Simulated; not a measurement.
A structure of W 2H with hex-I2 stacking, 14 layers (in a parent form that need not be the stable one) off equilibrium:

```xyz
14
Lattice="2.7782 0.0000 0.0000 -1.3891 2.4060 0.0000 0.0000 0.0000 34.6070" Properties=species:S:1:pos:R:3 pbc="T T T"
W      0.0000     0.0000     0.0000
W      0.0000     1.6040     2.4719
W      0.0000     0.0000     4.9439
W      0.0000     1.6040     7.4158
W      0.0000     0.0000     9.8877
W      0.0000     1.6040    12.3596
W      0.0000     3.2080    14.8316
W      0.0000     0.0000    17.3035
W      0.0000     3.2080    19.7754
W      0.0000     0.0000    22.2474
W      0.0000     3.2080    24.7193
W      0.0000     0.0000    27.1912
W      0.0000     3.2080    29.6631
W      0.0000     1.6040    32.1351
```

Level of theory: PBE (plane waves to 420 eV, PAW). Spin–orbit coupling is left out. Its k-point mesh 27×27×3, Fermi–Dirac width 0.1 eV.

**Question.** What forces act on the atoms (eV/Å, in the order given), and what is the pressure?

**Answer.** 
| atom | Fx | Fy | Fz |
|---|---|---|---|
| W1 | 0.000 | 0.000 | -0.109 |
| W2 | 0.000 | 0.000 | 0.016 |
| W3 | 0.000 | 0.000 | 0.000 |
| W4 | 0.000 | 0.000 | -0.016 |
| W5 | 0.000 | 0.000 | 0.109 |
| W6 | 0.000 | 0.000 | 0.074 |
| W7 | 0.000 | 0.000 | -0.074 |
| W8 | 0.000 | 0.000 | -0.109 |
| W9 | 0.000 | 0.000 | 0.016 |
| W10 | 0.000 | 0.000 | 0.000 |
| W11 | 0.000 | 0.000 | -0.016 |
| W12 | 0.000 | 0.000 | 0.109 |
| W13 | 0.000 | 0.000 | 0.074 |
| W14 | 0.000 | 0.000 | -0.074 |

Pressure: -0.02 GPa.
